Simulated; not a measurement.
Start of a relaxation of BaZrO3/SrHfO3 cubic perovskite (001) superlattice Ba5Hf4Sr3Zr4O24 on SrHfO3, with like interfaces (SrHfO3 held in this type, which need not be the stable form; untilted and non-polar, as the cell's symmetry holds it, where a distortion can lie lower):

```xyz
40
Lattice="4.1504 0.0000 0.0000 0.0000 4.1504 0.0000 0.0000 0.0000 34.0466" Properties=species:S:1:pos:R:3 pbc="T T T"
Ba     0.0000     0.0000     0.0000
O      2.0752     2.0752     0.0000
Zr     2.0752     2.0752     2.1689
O      2.0752     0.0000     2.1689
O      0.0000     2.0752     2.1689
Ba     0.0000     0.0000     4.3379
O      2.0752     2.0752     4.3379
Zr     2.0752     2.0752     6.5068
O      2.0752     0.0000     6.5068
O      0.0000     2.0752     6.5068
Ba     0.0000     0.0000     8.6757
O      2.0752     2.0752     8.6757
Zr     2.0752     2.0752    10.8446
O      2.0752     0.0000    10.8446
O      0.0000     2.0752    10.8446
Ba     0.0000     0.0000    13.0135
O      2.0752     2.0752    13.0135
Zr     2.0752     2.0752    15.1825
O      2.0752     0.0000    15.1825
O      0.0000     2.0752    15.1825
Ba     0.0000     0.0000    17.3514
O      2.0752     2.0752    17.3514
Hf     2.0752     2.0752    19.4734
O      2.0752     0.0000    19.4734
O      0.0000     2.0752    19.4734
Sr     0.0000     0.0000    21.5486
O      2.0752     2.0752    21.5486
Hf     2.0752     2.0752    23.6238
O      2.0752     0.0000    23.6238
O      0.0000     2.0752    23.6238
Sr     0.0000     0.0000    25.6990
O      2.0752     2.0752    25.6990
Hf     2.0752     2.0752    27.7742
O      2.0752     0.0000    27.7742
O      0.0000     2.0752    27.7742
Sr     0.0000     0.0000    29.8494
O      2.0752     2.0752    29.8494
Hf     2.0752     2.0752    31.9246
O      2.0752     0.0000    31.9246
O      0.0000     2.0752    31.9246
```

Computed with PBE (plane waves to 420 eV, PAW). Spin–orbit coupling is left out. Its k-point mesh 6×6×1, Fermi–Dirac width 0.01 eV.

Held fixed: cell quantities a, b, angles; free forces relaxed under 0.02 eV/Å.

What does it relax into, and how much energy is released?

The energy falls by 0.069 eV, and the end has space group P4/mmm, which the start had and the run cannot lower.

```xyz
40
Lattice="4.1504 0.0000 0.0000 0.0000 4.1504 0.0000 0.0000 0.0000 33.7778" Properties=species:S:1:pos:R:3 pbc="T T T"
Ba     0.0000     0.0000     0.0614
O      2.0752     2.0752     0.0631
Zr     2.0752     2.0752     2.1982
O      2.0752     0.0000     2.1982
O      0.0000     2.0752     2.1982
Ba     0.0000     0.0000     4.3346
O      2.0752     2.0752     4.3345
Zr     2.0752     2.0752     6.4708
O      2.0752     0.0000     6.4709
O      0.0000     2.0752     6.4709
Ba     0.0000     0.0000     8.6072
O      2.0752     2.0752     8.6072
Zr     2.0752     2.0752    10.7436
O      2.0752     0.0000    10.7435
O      0.0000     2.0752    10.7435
Ba     0.0000     0.0000    12.8798
O      2.0752     2.0752    12.8799
Zr     2.0752     2.0752    15.0162
O      2.0752     0.0000    15.0162
O      0.0000     2.0752    15.0162
Ba     0.0000     0.0000    17.1530
O      2.0752     2.0752    17.1513
Hf     2.0752     2.0752    19.2770
O      2.0752     0.0000    19.3026
O      0.0000     2.0752    19.3026
Sr     0.0000     0.0000    21.3464
O      2.0752     2.0752    21.3445
Hf     2.0752     2.0752    23.4211
O      2.0752     0.0000    23.4216
O      0.0000     2.0752    23.4216
Sr     0.0000     0.0000    25.4961
O      2.0752     2.0752    25.4961
Hf     2.0752     2.0752    27.5711
O      2.0752     0.0000    27.5706
O      0.0000     2.0752    27.5706
Sr     0.0000     0.0000    29.6458
O      2.0752     2.0752    29.6477
Hf     2.0752     2.0752    31.7152
O      2.0752     0.0000    31.6896
O      0.0000     2.0752    31.6896
```
